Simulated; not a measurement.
Take Cs2AgBiBr6 (space group Fm-3m, No. 225; a = 11.4769 Å) as the base. Axes: x, y, z lie along the cube axes.

Computed with PBE (PAW; 420 eV plane waves; scalar-relativistic without spin-orbit coupling), earlier PAW set.

Before the change:

The band gap comes out as 1.33 eV. The pressure comes out as 0.01 GPa. The smallest direct gap is 2.31 eV.

Perturbation: biaxial strain +2.75 %, plane normal [111], relaxed out of plane (Cartesian); in-plane vectors clamped, the third vector and the atoms free.

Problem. What does the calculation give for the band gap after the change?

Solution. The band gap shrinks by 0.02 eV to 1.31 eV.

Problem. What happens to the pressure?

Solution. The pressure (mean of the normal stresses, compression positive) shrinks by 0.471 GPa (0.01 GPa → -0.47 GPa).

Problem. What happens to the smallest direct gap?

Solution. The smallest direct gap decreases by 0.101 eV to 2.20 eV.

With Bi present, leaving out spin-orbit coupling can change the band edges. Stability against distortions was not tested.
